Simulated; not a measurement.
Starting structure for a constructed model of the (0001) surface of hcp Zr, a pseudomorphic layer of Pt in the host's stacking (bottom of the slab: a bare face, its two planes held).

```yaml
crystal:
  lattice:
    - [3.23249, 0.00000, 0.00000]
    - [-1.61625, 2.79942, 0.00000]
    - [0.00000, 0.00000, 32.00000]
  atoms:
    - { symbol: Zr, position: [0.66667, 0.33333, 0.25685] }
    - { symbol: Zr, position: [0.33333, 0.66667, 0.33764] }
    - { symbol: Zr, position: [0.66667, 0.33333, 0.41842] }
    - { symbol: Zr, position: [0.33333, 0.66667, 0.49920] }
    - { symbol: Zr, position: [0.66667, 0.33333, 0.57998] }
    - { symbol: Zr, position: [0.33333, 0.66667, 0.66076] }
    - { symbol: Pt, position: [0.66667, 0.33333, 0.74315] }
```

Method: PBE (plane waves to 420 eV, PAW).

Model: 7-atom slab, 15.6 Å thick at the start, 13x13x1 mesh, Fermi-Dirac 0.1 eV, dipole correction, 2 atoms held, the rest relaxed; start symmetry kept, larger cells not searched; no spin, no spin-orbit, no U. Held atoms (counted from 1): 1, 2.

### Question
Which atoms move most when this structure relaxes, how far, and what energy is gained?

### Answer
the energy falls by 0.97 eV. It is one candidate, not shown to be the stable structure of the face. Moves over a fifth of the largest (Å, atoms counted from 1):

```json
[
 {"atom": "Pt7", "Δx": "0.00", "Δy": "0.00", "Δz": "-0.61"}
]
```

Path of the relaxation:

| step | E − E_final (eV) | largest force component (eV/Å) |
|---|---|---|
| 1 | 0.971 | 2.187 |
| 2 | 0.327 | 1.590 |
| 3 | 0.043 | 0.397 |
| 4 | 0.006 | 0.164 |
| 5 | 0.000 | 0.010 |
| 6 | 0.000 | 0.010 |
